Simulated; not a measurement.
Base system: HfN in the rock salt structure (space group Fm-3m, No. 225; a = 4.548 Å). Axes: x, y, z lie along the cube axes.

Level of theory: plane-wave PAW DFT at the PBE level (unnamed code 420 eV), spin-orbit coupling left out.

Base values:

- Pressure = 0.0 GPa
- Volume per atom = 11.76 Å³

It is then changed as follows: biaxial strain −1.06 %, plane normal [110], relaxed out of plane (Cartesian); in-plane vectors clamped, the third vector and the atoms free.

Q: Predict the new energy relative to the base, pressure and volume per atom.

A: The energy increases by 4.2 meV/atom; the pressure (mean of the normal stresses, compression positive) goes from zero to 3.7 GPa; the volume per atom drops by 0.155 Å³ (11.76 Å³ → 11.60 Å³).

Without a gap, meshes like the base's 18×18×18 leave anisotropic stresses uncertain by several tenths of a GPa, and small strain energies with them. Stability against distortions was not tested. All final runs are without spin polarisation. An odd electron count without spin: HfN.
